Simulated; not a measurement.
A structure of hcp Hf (0 0 1) on 3C silicon carbide (1 1 1) (film strained to the substrate, started from cuts of the bulks and a machine-learned relaxation; slabs C6Si6 and Hf4, which can lie off the formulas) off equilibrium:

```xyz
16
Lattice="3.0971 0.0000 -0.0352 1.5486 2.6822 0.0234 -0.9500 1.5271 25.7573" Properties=species:S:1:pos:R:3 pbc="T T T"
C      3.5167     1.4918     0.6818
C      2.0383     2.3813     3.2299
C      2.0823     0.5972     5.7197
C      0.5616     1.4903     8.2723
C      2.1078     2.3438    10.7979
C      3.6677     3.1609    13.2766
Si     0.4801     1.4948     2.5364
Si     2.0747     2.3918     5.0999
Si     2.1039     0.6048     7.6074
Si     0.5548     1.4628    10.1659
Si     2.1131     2.2795    12.6830
Si     3.6535     3.0072    15.1133
Hf     2.1189     2.0211    17.1806
Hf     0.6002     2.1783    19.8620
Hf     3.8743     3.8715    22.4947
Hf     0.9959     2.1349    25.3165
```

The numbers are results of PBE (plane waves to 420 eV, PAW), not measurements. Scalar-relativistic, without spin–orbit coupling; the runs are not spin-polarised. Its k-point mesh 12×12×1, Fermi–Dirac width 0.05 eV.

Question: What forces act on the atoms (eV/Å, in the order given), and what is the pressure?

Answer: 
```json
[
 {"atom": "C1", "Fx": "0.015", "Fy": "0.034", "Fz": "-1.450"},
 {"atom": "C2", "Fx": "-0.005", "Fy": "0.071", "Fz": "-0.975"},
 {"atom": "C3", "Fx": "-0.017", "Fy": "0.036", "Fz": "-0.090"},
 {"atom": "C4", "Fx": "-0.066", "Fy": "-0.042", "Fz": "0.202"},
 {"atom": "C5", "Fx": "0.000", "Fy": "-0.073", "Fz": "0.062"},
 {"atom": "C6", "Fx": "-0.038", "Fy": "-0.195", "Fz": "-0.110"},
 {"atom": "Si7", "Fx": "-0.001", "Fy": "0.000", "Fz": "1.459"},
 {"atom": "Si8", "Fx": "-0.037", "Fy": "-0.047", "Fz": "0.235"},
 {"atom": "Si9", "Fx": "-0.025", "Fy": "-0.086", "Fz": "-0.141"},
 {"atom": "Si10", "Fx": "0.024", "Fy": "-0.062", "Fz": "-0.230"},
 {"atom": "Si11", "Fx": "0.006", "Fy": "-0.006", "Fz": "-0.682"},
 {"atom": "Si12", "Fx": "0.069", "Fy": "0.168", "Fz": "0.656"},
 {"atom": "Hf13", "Fx": "0.041", "Fy": "0.089", "Fz": "0.032"},
 {"atom": "Hf14", "Fx": "0.110", "Fy": "0.001", "Fz": "0.573"},
 {"atom": "Hf15", "Fx": "-0.009", "Fy": "0.121", "Fz": "-0.347"},
 {"atom": "Hf16", "Fx": "-0.066", "Fy": "-0.010", "Fz": "0.806"}
]
```

Pressure: 4.09 GPa.
